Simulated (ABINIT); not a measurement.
Worked example: self-consistent single point of Li2Ga (Cmcm, 6 atoms in the cell) in ABINIT.

Method: LDA (PW92), PAW (JTH v2.0 LDA PAW) (plane waves; ABINIT).

The change in words: lattice scaled by 0.98. Reference geometry:
```yaml
crystal:
  lattice:
    - [2.21189, -4.60412, 0.00000]
    - [2.21189, 4.60412, 0.00000]
    - [0.00000, 0.00000, 4.24882]
  atoms:
    - { symbol: Li, position: [0.41809, 0.58191, 0.25000] }
    - { symbol: Li, position: [0.58191, 0.41809, 0.75000] }
    - { symbol: Li, position: [0.24055, 0.75945, 0.75000] }
    - { symbol: Li, position: [0.75945, 0.24055, 0.25000] }
    - { symbol: Ga, position: [0.07743, 0.92257, 0.25000] }
    - { symbol: Ga, position: [0.92257, 0.07743, 0.75000] }
```

Reference input (self-consistent single point, DFT, LDA (PW92), plane waves, PAW (JTH v2.0 LDA PAW)): pseudos = [Li.LDA_PW-JTH.xml, Ga.LDA_PW-JTH.xml]; ecut = 20 Ha; pawecutdg = 40 Ha; pawxcdev = 0; occopt = 3; tsmear = 0.00367493 Ha; ngkpt = 6 6 5; nshiftk = 1; shiftk = 0 0 0; potentials = JTH v2.0 LDA PAW; nband = 25; kptopt = 1. This run's input differs from it in these lines:

```diff
@@ -5,5 +5,5 @@
 rprim
-         2.2118890000   -4.6041150000    0.0000000000
-         2.2118890000    4.6041150000    0.0000000000
-         0.0000000000    0.0000000000    4.2488180000
+         2.1676510000   -4.5120330000    0.0000000000
+         2.1676510000    4.5120330000    0.0000000000
+         0.0000000000    0.0000000000    4.1638420000
 natom 6
```

Log, with long lists cut:

```
--- !BeginCycle
solver: {iscf: 17, nstep: 50, nline: 4, wfoptalg: 10, }
tolerances: {tolvrs: 1.00E-11, }
...

     iter   Etot(hartree)      deltaE(h)  residm     nres2
 ETOT  1  -187.96943547844    -1.880E+02 1.120E+00 3.471E+00
 ETOT  2  -188.31615545377    -3.467E-01 1.797E-02 4.140E-01
 ETOT  3  -188.31402963333     2.126E-03 1.046E-02 9.884E-02
 ETOT  4  -188.31403765827    -8.025E-06 1.704E-03 1.427E-02
 ETOT  5  -188.31403884809    -1.190E-06 9.061E-04 2.530E-04
   [... 2 lines left out ...]
 ETOT  8  -188.31403858082    -4.944E-09 3.249E-04 1.789E-08
 ETOT  9  -188.31403858082    -2.103E-12 5.743E-04 9.034E-10
 ETOT 10  -188.31403858082     2.842E-14 1.750E-04 3.835E-11
 ETOT 11  -188.31403858082     2.842E-13 2.677E-04 3.295E-12
 At SCF step   11       nres2   =  3.30E-12 < tolvrs=  1.00E-11 =>converged.

 Cartesian components of stress tensor (hartree/bohr^3)
  sigma(1 1)= -2.81332604E-05  sigma(3 2)=  0.00000000E+00
  sigma(2 2)= -7.71291779E-05  sigma(3 1)=  0.00000000E+00
  sigma(3 3)= -5.89965559E-05  sigma(2 1)=  0.00000000E+00

 ----iterations are completed or convergence reached----

 reduced coordinates (array xred) for    6 atoms
       0.418090000000      0.581910000000      0.250000000000
       0.581910000000      0.418090000000      0.750000000000
       0.240550000000      0.759450000000      0.750000000000
       0.759450000000      0.240550000000      0.250000000000
       0.077430000000      0.922570000000      0.250000000000
       0.922570000000      0.077430000000      0.750000000000
 cartesian forces (eV/Angstrom) at end:
   [... lines left out ...]
 Fermi (or HOMO) energy (hartree) =   0.10997   Average Vxc (hartree)=  -0.33763
   [... lines left out ...]
'-kT*entropy'       : -1.75222469880224E-03
total_energy        : -1.88314037879526E+02
total_energy_eV     : -5.12428557096635E+03
...

-Cartesian components of stress tensor (GPa)         [Pressure=  1.6109E+00 GPa]
- sigma(1 1)= -8.27708959E-01  sigma(3 2)=  0.00000000E+00
- sigma(2 2)= -2.26921838E+00  sigma(3 1)=  0.00000000E+00
- sigma(3 3)= -1.73573831E+00  sigma(2 1)=  0.00000000E+00

 Calculation completed.
```

The run converged in 11 iterations. Against the reference run the free energy rises by 3.8 meV/atom, the pressure goes from -1.04 to 1.61 GPa and the largest force goes from 0.150 to 0.224 eV/Å.

The starting cell comes from a database of computed structures (which also holds hypothetical and non-ambient phases and stackings), without a prior relaxation at this level. Its lattice was rescaled by a random factor within 2.5 % of one. For this run, on top of that: lattice scaled by 0.98.

Cost on one core of a shared machine: roughly 80 s.
